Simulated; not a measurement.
# What Ga → Ge does to GaS

The parent structure is GaS in the beta-GaS type structure (space group P6_3/mmc, No. 194; a = 3.534 Å, c = 15.041 Å; layered, stacked along the Cartesian z axis).

The change: full substitution Ga → Ge, then cell and atoms are relaxed.

The values are results of PBEsol-D3(BJ), PAW, 420 eV (without spin-orbit coupling), earlier PAW set, not measurements. Settings: 11×11×2 k-points, 0.05 eV Fermi–Dirac smearing, for the changed cell.

| quantity | base | changed | shift |
|---|---|---|---|
| volume per atom | 20.34 Å³ | 24.03 Å³ | +3.69 Å³ |
| density | 4.15 g/cm³ | 3.62 g/cm³ | -0.537 g/cm³ |
| lattice parameter a | 3.534 Å | 3.428 Å | -0.106 Å |
| c/a ratio | 4.256 | 5.508 | +1.252 |
| space group | P6_3/mmc (No. 194) | P6_3/mmc (No. 194) | – |
| shortest interatomic distance | 2.315 Å | 2.403 Å | +0.088 Å |
| band gap | 1.29 eV | 0.60 eV | -0.69 eV |
| gap character | indirect, Γ → M | indirect, Γ → Γ–M (78 % along) | – |
| smallest direct gap | 1.73 eV | 1.63 eV | -0.108 eV |
| width of the top valence band | 2.16 eV | 1.65 eV | -0.51 eV |
| valence-band top at Γ (three highest levels, from the VBM) | 0.00, -1.45, -1.45 eV | 0.00, -1.37, -1.39 eV | – |

Final structure:

```yaml
crystal:
  lattice:
    - [3.42845, 0.00000, 0.00000]
    - [-1.71423, 2.96913, 0.00000]
    - [0.00000, 0.00000, 18.88316]
  atoms:
    - { symbol: Ge, position: [0.33333, 0.66667, 0.64907] }
    - { symbol: Ge, position: [0.66667, 0.33333, 0.14907] }
    - { symbol: Ge, position: [0.66667, 0.33333, 0.35093] }
    - { symbol: Ge, position: [0.33333, 0.66667, 0.85093] }
    - { symbol: S, position: [0.33333, 0.66667, 0.07695] }
    - { symbol: S, position: [0.66667, 0.33333, 0.57695] }
    - { symbol: S, position: [0.66667, 0.33333, 0.92305] }
    - { symbol: S, position: [0.33333, 0.66667, 0.42305] }
```

Cost of the whole job for the changed cell (relaxation, final SCF and bands): around 2.1 core-minutes (rough).

Stability against distortions was not tested. As relaxed here, GeS is a hypothetical phase, not in the database extracts checked. GeS changed shape or symmetry markedly on relaxing and may have left the parent's structure type.
